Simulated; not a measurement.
Formation energy of the localised charge states of B vacancy + O on the N site + O on the N site + O on the N site in zinc-blende BN (start: the B site; N 1.57 Å away; N 1.57 Å away; N 1.57 Å away; 64-site cell, 2×2×2 shifted sampling) against the Fermi level, N-rich (Δμ(B) = -2.35 eV, Δμ(N) = 0.00 eV, Δμ(O) = -2.38 eV, bounded by B2O3 (P3_121); only phases computed here count, gases as isolated molecules at 0 K). Computed with PBE, PAW (plane waves to 420 eV).

Charges with a result: +1, 0, −1. Others weren't obtained, and one of them could lie lower, also by skipping a charge.

Cell and caveats: 64-site cell; 2×2×2 shifted k-points; host gap 4.46 eV; charged states image-corrected; not converged in cell size; flagged in the runs: a doubtful potential alignment, a strain field that reaches the edge of the cell.

Left out: charge −1 (carrier in host band states).

```csv
E_F − E_VBM (eV),q = +1,q = 0
0.00,1.66,2.22
0.56,2.22,2.22
1.12,2.78,2.22
1.67,3.33,2.22
2.23,3.89,2.22
2.79,4.45,2.22
3.35,5.01,2.22
3.90,5.56,2.22
4.46,6.12,2.22
```

Crossings of the lowest lines: (+1/0) at 0.56 eV.
